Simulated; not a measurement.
## A computed series for KTaO3: response to strain

The parent structure is KTaO3 in the cubic perovskite structure (space group Pm-3m, No. 221).

```yaml
crystal:
  lattice:
    - [4.02318, 0.00000, 0.00000]
    - [0.00000, 4.02318, 0.00000]
    - [0.00000, 0.00000, 4.02318]
  atoms:
    - { symbol: K, position: [0.00000, 0.00000, 0.00000] }
    - { symbol: Ta, position: [0.50000, 0.50000, 0.50000] }
    - { symbol: O, position: [0.00000, 0.50000, 0.50000] }
    - { symbol: O, position: [0.50000, 0.50000, 0.00000] }
    - { symbol: O, position: [0.50000, 0.00000, 0.50000] }
```

Cartesian axes are those of the cell as printed.

Strains are applied to the cell and any free atomic positions relax.

Computed with DFT with PBE, PAW potentials and a 420 eV plane-wave cutoff, without spin-orbit coupling, earlier PAW set.

Candidates:
(a) tensor shear ε_xy = −0.40 %
(b) tensor shear ε_xz = −0.93 %
(c) strain tensor (xx, yy, zz, yz, xz, xy) = (+0.46, +0.96, −1.82, −0.02, −1.37, +0.72) %

Notes on the quantities. energy relative to the base: free energy F.

Question: Order them by energy relative to the base, lowest first.

Answer: (a) tensor shear ε_xy = −0.40 % (+0.3 meV/atom), (b) tensor shear ε_xz = −0.93 % (+1.4 meV/atom), (c) strain tensor (xx, yy, zz, yz, xz, xy) = (+0.46, +0.96, −1.82, −0.02, −1.37, +0.72) % (+10 meV/atom)

Stability against distortions was not tested.
